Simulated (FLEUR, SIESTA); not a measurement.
A SIESTA input for a self-consistent single point of Cl (P1, 4 atoms in the cell) (DFT, GGA PBE, numerical atomic orbitals TZP, PseudoDojo PBE standard norm-conserving potentials (rewritten from UPF to PSML)):

```
# files in the folder: Cl.psml (PseudoDojo PBE standard)
SystemName  Cl
SystemLabel Cl

NumberOfAtoms                4
NumberOfSpecies              1
%block ChemicalSpeciesLabel
  1 17 Cl
%endblock ChemicalSpeciesLabel
LatticeConstant              3.840833 Ang
%block LatticeVectors
     0.583206820   -0.812323785   -0.000000000
     0.583206820    0.812323785    0.000000000
     0.000000000    0.000000000    2.150575149
%endblock LatticeVectors
AtomicCoordinatesFormat      Ang
%block AtomicCoordinatesAndAtomicSpecies
     3.956285760    0.003135600    7.362625340  1
     2.779244160    0.006870240    3.318760620  1
     1.687999040    0.011859120    5.020551900  1
     0.536473280   -0.021868080    0.818070400  1
%endblock AtomicCoordinatesAndAtomicSpecies

XC.functional                GGA
XC.authors                   PBE
PAO.BasisSize                TZP
PAO.EnergyShift              0.01 Ry
MeshCutoff                   400 Ry
%block kgrid.MonkhorstPack
    5   0   0  0.0
    0   5   0  0.0
    0   0   2  0.0
%endblock kgrid.MonkhorstPack
OccupationFunction           FD
ElectronicTemperature        116.05 K

MaxSCFIterations             150
SCF.Mixer.Method             Broyden
SCF.Mixer.Weight             0.2
SCF.Mixer.History            8
SCF.DM.Tolerance             1.0E-04
Diag.ParallelOverK           true
WriteForces                  true
```

Question: Give the FLEUR input for the same structure, mesh, smearing and functional.

Answer: This is the input that was run; spellings and numerical settings could be chosen otherwise.

Input of the input generator:

```
Cl
&input film=f /
4.2329865192 -5.8959455088 0.0000000000
4.2329865192 5.8959455088 0.0000000000
0.0000000000 0.0000000000 15.6091377894
1.0
1.0 1.0 1.0

4
17 0.8825970000 0.8836020000 0.8913590000
17 0.6192660000 0.6214680000 0.4017870000
17 0.3748850000 0.3786860000 0.6078150000
17 0.1232530000 0.1162440000 0.0990400000

&comp jspins=1 /
&kpt div1=5 div2=5 div3=2 gamma=t /
&end /
```

```xml
<?xml version="1.0" encoding="UTF-8" standalone="no"?>
<fleurInput fleurInputVersion="0.39">
   <comment>
      Cl                                                                                                  
   </comment>
   <calculationSetup>
      <cutoffs Kmax="4.5" Gmax="15.8" GmaxXC="15.8" numbands="0"/>
      <scfLoop itmax="100" minDistance="0.00001" maxIterBroyd="25" imix="Anderson" alpha="0.05" precondParam="0.0" spinf="2.0"/>
      <coreElectrons ctail="T" frcor="F" kcrel="0" coretail_lmax="0"/>
      <xcFunctional name="pbe" relativisticCorrections="F"/>
      <magnetism jspins="1"/>
      <soc l_soc="F" theta="0.0" phi="0.0" spav="F"/>
      <expertModes spex="0" secvar="F"/>
      <geometryOptimization l_f="T" forcealpha="1.0" forcemix="BFGS" epsdisp="0.00001" epsforce="0.00001"/>
      <ldaU l_linMix="F" mixParam="0.05" spinf="1.0"/>
   </calculationSetup>
   <cell>
      <bzIntegration valenceElectrons="28.0" mode="hist" fermiSmearingEnergy="0.00036749">
         <kPointListSelection listName="default-1"/>
         <!-- k-points included here -->
         <xi:include xmlns:xi="http://www.w3.org/2001/XInclude" href="kpts.xml"> </xi:include>
      </bzIntegration>
      <!-- symmetry operations included here -->
      <xi:include xmlns:xi="http://www.w3.org/2001/XInclude" href="sym.xml"> </xi:include>
      <bulkLattice scale="1.0">
         <bravaisMatrix>
            <row-1>    4.2329865191999998    -5.8959455087999997     0.0000000000000000</row-1>
            <row-2>    4.2329865191999998     5.8959455087999997     0.0000000000000000</row-2>
            <row-3>    0.0000000000000000     0.0000000000000000    15.6091377894000001</row-3>
         </bravaisMatrix>
      </bulkLattice>
   </cell>
   <atomSpecies>
      <species name="Chlorine (Cl)" element="Cl" atomicNumber="17">
         <mtSphere radius="1.78" gridPoints="615" logIncrement="0.019"/>
         <atomicCutoffs lmax="8" lnonsphr="6"/>
         <electronConfig flipSpins="F">
            <coreConfig>(1s1/2) (2s1/2) (2p1/2) (2p3/2)</coreConfig>
            <valenceConfig>(3s1/2) (3p1/2) (3p3/2)</valenceConfig>
            <stateOccupation state="(3p1/2)" spinUp="0.8333333333333" spinDown="0.8333333333333"/>
            <stateOccupation state="(3p3/2)" spinUp="1.6666666666667" spinDown="1.6666666666667"/>
         </electronConfig>
         <energyParameters s="3" p="3" d="3" f="4"/>
      </species>
   </atomSpecies>
   <atomGroups>
      <atomGroup species="Chlorine (Cl)">
         <relPos label="                   1">-.1174030000 -.1163980000 -.1086410000</relPos>
         <force calculate="T" relaxXYZ="TTT"/>
      </atomGroup>
      <atomGroup species="Chlorine (Cl)">
         <relPos label="                   2">-.3807340000 -.3785320000 .4017870000</relPos>
         <force calculate="T" relaxXYZ="TTT"/>
      </atomGroup>
      <atomGroup species="Chlorine (Cl)">
         <relPos label="                   3">.3748850000 .3786860000 -.3921850000</relPos>
         <force calculate="T" relaxXYZ="TTT"/>
      </atomGroup>
      <atomGroup species="Chlorine (Cl)">
         <relPos label="                   4">.1232530000 .1162440000 .0990400000</relPos>
         <force calculate="T" relaxXYZ="TTT"/>
      </atomGroup>
   </atomGroups>
   <output dos="F" band="F" slice="F">
      <checks vchk="F" cdinf="F"/>
      <bandDOS minEnergy="-.5*Htr" maxEnergy="0.5*Htr" sigma="0.015" storeEVData="T"/>
      <vacuumDOS vacdos="F" integ="F" star="F" nstars="0" locx1="0.0" locy1="0.0" locx2="0.0" locy2="0.0" nstm="0" tworkf="0.0"/>
      <unfoldingBand unfoldBand="F" supercellX="1" supercellY="1" supercellZ="1"/>
      <plotting iplot="0" polar="F">
         <plot TwoD="T" vec1="  1.0  0.0  0.0" vec2="  0.0  1.0  0.0" vec3="  0.0  0.0  1.0" zero="  0.0  0.0  0.0" file="plot"/>
      </plotting>
      <chargeDensitySlicing numkpt="0" minEigenval="0.0" maxEigenval="0.0" nnne="0" pallst="F"/>
      <specialOutput eonly="F"/>
      <magneticCircularDichroism mcd="F" energyLo="-10.0" energyUp="0.0"/>
   </output>
  <!-- We include the file relax.xml here to enable relaxations (see documentation) -->
  <xi:include xmlns:xi="http://www.w3.org/2001/XInclude" href="relax.xml"> <xi:fallback/> </xi:include>
</fleurInput>
```

Basis, cutoffs, solver keys and any potentials are the target program's own. This input uses DFT, PBE, all-electron FLAPW (FLEUR), scalar-relativistic valence.

The starting cell has typed, rounded lattice constants, without a prior relaxation at this level. Its atoms were displaced at random from the sites of space group no. 64.
